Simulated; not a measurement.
## How the lattice parameter c of Zr (model structure, P6/mmm, No. 191, 3 atoms in the cell) moves with the method

No measured value is used here.

```
level (code)      value (Å)
---------------  ----------
LDA     (withheld)
PBE          3.149
PBEsol       3.111
r²SCAN       3.157
```

### Question
Complete the blanks.

### Answer

- LDA, value (Å): 3.083

Cutoffs differ between the levels. The program's density-functional and Hartree–Fock values are scalar-relativistic unless marked +SOC, with PAW data made under PBE.

A model structure was made by putting elements into a prototype or built by hand; it is no filed structure, need not be a known phase, and can be a saddle point held by its symmetry.
